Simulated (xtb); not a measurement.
xtb 6.7.1, GFN2-xTB: Cr(NH)(NMe)(OMe)(NMe2) (C[N]=[Cr](=[NH])([O]C)[N](C)C), 22 atoms. The geometry is a generated start, not checked to be a minimum at this level.

| Item | Result |
|---|---|
| method | GFN2-xTB |
| --acc | 1 (default) |
| --etemp (K) | 300 (default) |
| detailed input (--input) | none: ANC optimiser, Lindh (1995) Hessian, microcycle=20, maxdispl=1.0, hlow=0.01 (default) |
| basis functions | 55 |
| valence electrons | 56 |

```xyz
22

Cr    -0.0165    -0.7386    -0.1365
N     -0.9399    -2.0804     0.0906
H     -1.4791    -2.9374     0.0475
N     -0.0371    -0.1759    -1.6846
C     -0.1520     0.0685    -3.0563
H     -1.0433     0.6780    -3.2569
H      0.7261     0.6070    -3.4417
H     -0.2572    -0.8720    -3.6152
O      1.5963    -0.9060     0.4612
C      2.9148    -1.1755     0.7182
H      3.0401    -2.2118     1.0700
H      3.5239    -1.0375    -0.1900
H      3.2960    -0.4967     1.4982
N     -0.8462     0.6005     0.8265
C     -1.6932     0.4140     1.9811
C     -0.7392     2.0066     0.5141
H     -1.2677     0.9150     2.8636
H     -2.6935     0.8400     1.8030
H     -1.7983    -0.6478     2.1992
H     -1.7262     2.4343     0.2708
H     -0.3351     2.5631     1.3746
H     -0.0727     2.1522    -0.3374
```

Charge 0 and multiplicity 1 are set for this test and not shown to be the ground state.

The structure is relaxed from this start with --opt LEVEL for the levels crude, sloppy, loose, lax, normal, tight, vtight, extreme, once each. Up to the end of the extreme run atoms move by at most 0.50 Å along an axis.

### Question
What is the loosest level that ends within 1 meV of the extreme run, and how many cycles does it take?

### Answer
lax: 14 cycles against 36, ending 0.76 meV above.

```
level    cycles  energy above the extreme run (meV)  gradient norm (eV/Å)
-------  ------  ----------------------------------  --------------------
crude         1                                  13                  0.17
sloppy        1                                  13                  0.17
loose         1                                  13                  0.17
lax          14                                0.76                 0.100
normal       17                                0.22                 0.047
tight        21                               0.071                 0.019
vtight       30                          under 0.01                0.0038
extreme      36                                   —                0.0012
```
